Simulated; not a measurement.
# Monolayer 1T SnSe2 under -2 % biaxial strain

Calculation: PBE (plane waves to 420 eV, PAW).

Model: 3-atom slab, 9x9x1 mesh, Fermi-Dirac 0.025 eV, dipole correction, all atoms relaxed; symmetry of the start imposed; no spin, no spin-orbit, no U.

gap of the slab on its k-mesh: 0.75 eV
highest filled level below the top vacuum level: 5.85 eV
energy released by relaxation: 0.006 eV
cost: about 18 core-seconds (a rough figure)
